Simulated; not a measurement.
Base system: ZnO in the wurtzite structure (space group P6_3mc, No. 186; a = 3.279 Å, c = 5.294 Å). Axes: x lies along a and z along c of the hexagonal cell.

Level of theory: PBE, no spin-orbit coupling.

Base values:

| Item | Result |
|---|---|
| Valence-band top at Γ | 0.00, 0.00, -0.08 eV |

Modification: the cell is compressed by 3.00 % along x with no lateral relaxation; the atoms relax in the strained cell.

Problem. What happens to the energy relative to the base and valence-band top at Γ?

Solution. The energy rises by 6.7 meV/atom; the valence-band top at Γ (three highest levels, from the VBM) changes from 0.00, 0.00, -0.08 eV to 0.00, -0.08, -0.13 eV.

The levels and masses belong to the bands next to the band gap. Stability against distortions was not tested.
